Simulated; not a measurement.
Take CdSe in the wurtzite structure (space group P6_3mc, No. 186) as the base.

```cif
data_Cd2Se2
_chemical_formula_sum 'Cd2 Se2'
_space_group_name_H-M_alt 'P 1'
_space_group_IT_number 1
_cell_length_a 4.33966
_cell_length_b 4.33966
_cell_length_c 7.07826
_cell_angle_alpha 90.000
_cell_angle_beta 90.000
_cell_angle_gamma 120.000
loop_
_space_group_symop_operation_xyz
  'x, y, z'
loop_
_atom_site_label
_atom_site_type_symbol
_atom_site_fract_x
_atom_site_fract_y
_atom_site_fract_z
_atom_site_occupancy
Cd1 Cd 0.66667 0.33333 0.00054 1
Cd2 Cd 0.33333 0.66667 0.50054 1
Se1 Se 0.66667 0.33333 0.62466 1
Se2 Se 0.33333 0.66667 0.12466 1
```

All numbers come from r2SCAN, PAW, 500 eV (no SOC), earlier PAW set.

One change was made to it. Results:

The volume per atom shrinks by 2.21 Å³ to 26.65 Å³; the band gap goes from 1.10 eV to zero.

Problem. Name the change that was made.
(A) Cd → Cu
(B) Se → As

Solution. B, Se → As. For comparison, the volume per atom in the other runs: Se → Ge gives 26.46 Å³; Cd → Cu gives 20.11 Å³.

No phonon test of stability was made. As relaxed here, CdAs, CdGe and CuSe are hypothetical phases, not in the database extracts checked. All final runs are without spin polarisation. CdAs and CdGe (to P6_3/mmc) changed shape or symmetry markedly on relaxing and may have left the parent's structure type.
